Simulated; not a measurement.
Worked example: self-consistent single point of TiC (I4mm, 2 atoms in the cell) in the unnamed code

Computed with PBE (plane waves, PAW; the unnamed code).

This input was run:

Unnamed-code input:
```yaml
# TiC
crystal:
  lattice:
    - [0.000000, 2.158505, 2.158505]
    - [2.158505, 0.000000, 2.158505]
    - [2.158505, 2.158505, 0.000000]
  atoms:
    - { symbol: Ti, position: [0.011582, 0.011582, -0.011582] }
    - { symbol: C, position: [0.500000, 0.500000, 0.500000] }
basis:
  ecutwfc: 420.0
kpoints:
  mp_grid: { grid: [13, 13, 13] }
hamiltonian:
  xc: pbe
  pseudopotentials: { kind: paw }
scf:
  occupations: { method: fermi_dirac, width: 0.1 }
output:
  forces: true
  eigenvalues: true
  stress: true
```

Log, with long lists cut:

```
WARN dft: RAYON_NUM_THREADS=1 ignored (pool sized by the plan → 1); use --threads N
Pseudopotentials: kind: paw
Pseudopotential: Ti, paw, valence charge 12
Pseudopotential: C, paw, valence charge 4
Crystal: 2 atoms, lattice volume = 20.114 Å³
Basis set: ecut = 420 eV, 411 PW (Γ), exchange–correlation on 48×48×48 points (8 copies of the dense FFT grid, shifted against one another)
Bands: 12, of which v1, the nominal top of the filled ones, is band 8 counted from 1 (7 counted from 0)
Symmetry: 8 space group operations
Space group: I4mm (ITA 107), of the structure as read, at distance tolerance 2.7e-5 Å
k-points: 196 of 2197 (time reversal used)
Initial density: superposition of atomic densities (neutral atoms: chi_scale 0, normalization atom), corrected by the library's trained network
Initial wavefunctions: pseudopotential atomic-orbital guess
Eigensolver: davidson
Functional: x = pbe(κ = 0.804, μ = 0.2195149727645171), c = pbe(β = 0.06672455060314922)
SCF iter   1: F=—  HF=-2752.263461 eV  |F-HF|=—  |Δ(HF+E_count)|=         —  Δρ=3.78e-3  dr2=2.13e-3  ethr=1.77e-3  ⟨swp⟩=4.3  Hψ=11667  notcnv=0
all-band conjugate gradients solve this SCF's bands
preconditioner: auto → none
SCF iter   2: F=—  HF=-2752.262982 eV  |F-HF|=—  |Δ(HF+E_count)|=   4.79e-4  Δρ=2.40e-3  dr2=9.89e-4  ethr=1.33e-5  ⟨swp⟩=1.0  Hψ=3920  notcnv=0
SCF iter   3: F=—  HF=-2752.262855 eV  |F-HF|=—  |Δ(HF+E_count)|=   1.26e-4  Δρ=1.91e-4  dr2=2.57e-6  ethr=6.18e-6  ⟨swp⟩=2.1  Hψ=2739  notcnv=0
SCF iter   4: F=—  HF=-2752.262857 eV  |F-HF|=—  |Δ(HF+E_count)|=   1.43e-6  Δρ=4.79e-5  dr2=2.43e-7  ethr=1.61e-8  ⟨swp⟩=2.0  Hψ=3699  notcnv=0
iter 5 did not close the SCF: its close was put off for the readings that it lacked (scf_convergence_deferred on its scf_iter line)
SCF iter   5: F=-2752.262857 eV  HF=-2752.262857 eV  |F-HF|=4.26e-10  |Δ(HF+E_count)|=   9.23e-8  Δρ=8.36e-6  dr2=8.59e-9  ethr=1.52e-9  ⟨swp⟩=2.0  Hψ=3679  notcnv=0
SCF iter   6: F=-2752.262857 eV  HF=-2752.262857 eV  |F-HF|=6.29e-10  |Δ(HF+E_count)|=   1.64e-9  Δρ=2.16e-6  dr2=8.10e-10  ethr=5.37e-11  ⟨swp⟩=1.9  Hψ=7337  notcnv=0
SCF 1 converged in 6 iterations: F = -2752.262857 eV  dr2 = 8.10e-10
SCF converged after 6 iterations
Free energy (F): -2752.262857 eV
Harris-Foulkes:  -2752.262857 eV  (|F-HF|=6.29e-10)
Internal energy: -2752.253041 eV  (E = F + TS)
E sigma→0 (E₀):  -2752.257949 eV
Entropy (-TS):   -0.009816 eV (-4.908 meV/atom)
Fermi energy:    14.870376 eV
--- Per-component energies (eV) ---
  E_band       = -108.104576
  E_kinetic    = 363.030561
  E_local      = -769.811186  (includes V_loc(G=0)·N_el)
  E_nonlocal   = 32.028968
  E_hartree    = 313.180631
  E_xc         = -147.616638
  E_vxc        = -184.364783  (∫ρ·V_xc dr)
  E_paw        = -1145.325454  (= ΣΔE_a)
  E_vpaw       = -175.349296  (= ΣTr[D̂ρ^β])
  E_aug_tail   = 0.000140  (compensation charges beyond the density's cutoff)
  E_ewald      = -1397.740062
  E_smearing   = -0.009816  (= −TS)
  E_closure    = 0.000000  (closes the sum)
  Σ components = -2752.262857   (vs F -2752.262857, Δ=0.00e0)
--- Forces (eV/Å), atoms counted from 1 ---
  atom   1  Ti     0.00000000     0.00000000    -0.48196843
  atom   2  C      0.00000000     0.00000000     0.48199293
  max |Σ_I F_I| component: 2.45e-5 eV/Å
--- Stress (GPa, compression-positive) ---
        2.912195       0.000000       0.000000
        0.000000       2.912195       0.000000
        0.000000       0.000000       3.643690
  P = ⅓ Tr σ = 3.1560 GPa (31.560 kbar)
  The stress holds the Pulay correction. Without it, at fixed plane waves, as pw.x and ABINIT print it: P = 2.8807 GPa
--- Band table (eV; the first three rows and the last of 196) ---
  k-point 0: bands = ["-41.6495", "-17.6798", "-17.6798", "-17.6786", "2.4215", "15.4789", "15.4789", "15.5689", "16.1475", "16.6131", "16.6502", "16.6502"]
  k-point 1: bands = ["-41.6451", "-17.7102", "-17.6826", "-17.6818", "2.5573", "14.8258", "15.1339", "15.2462", "15.8674", "15.9327", "16.8719", "17.8739"]
  k-point 2: bands = ["-41.6330", "-17.7949", "-17.6905", "-17.6897", "2.9515", "13.6967", "14.1946", "14.2554", "16.1002", "16.1160", "17.2678", "19.1938"]
  k-point 195: bands = ["-41.5472", "-18.1250", "-17.8685", "-17.8504", "4.7709", "11.4406", "12.9480", "14.5182", "15.0421", "18.0489", "18.4083", "18.4803"]
```

The run converged in 6 iterations.

The starting cell has typed, rounded lattice constants, without a prior relaxation at this level. Its lattice was rescaled by up to half a per cent. One atom was moved a little off its site on purpose. Spin polarisation is off. With a pressure of about 3 GPa the cell is away from its equilibrium volume at this level. The unnamed code's pressure includes its estimate of the finite-basis (Pulay) stress.
